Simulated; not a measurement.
## A computed series for Cd: alloy series

The reference is Cd in the hcp (Mg type) structure (space group P6_3/mmc, No. 194; a = 3.016 Å, c = 5.819 Å).

The other end (x = 1) is Be in the hcp (Mg type) structure (space group P6_3/mmc, No. 194): 7.91 Å³/atom, gap zero.

Be replaces a fraction x of Cd; each row is one arrangement (x, atoms in the cell, starting space group or random), fully relaxed.

The values are results of PBE, spin-orbit coupling left out, not measurements.

Candidates:
(a) x(Be) = 0.5, 8 atoms, Pmm2
(b) x(Be) = 0.375, 8 atoms, P3m1
(c) x(Be) = 0.75, 4 atoms, Pmm2
(d) x(Be) = 0.75, 8 atoms, Pmmn

Before the change:

```
Property            Value
---------------  --------
Volume per atom  22.92 Å³
```

Task: Order them by volume per atom, lowest first.

Result: (d) x(Be) = 0.75, 8 atoms, Pmmn (11.81 Å³), (c) x(Be) = 0.75, 4 atoms, Pmm2 (11.89 Å³), (a) x(Be) = 0.5, 8 atoms, Pmm2 (16.09 Å³), (b) x(Be) = 0.375, 8 atoms, P3m1 (17.52 Å³)

These are small ordered cells, not random alloys; other orderings at the same x differ. Whether these cells are dynamically stable was not tested. Pure Be stays hcp, with a smaller c/a than Cd. All four mixed cells changed shape markedly on relaxing and may have left the hcp structure type.
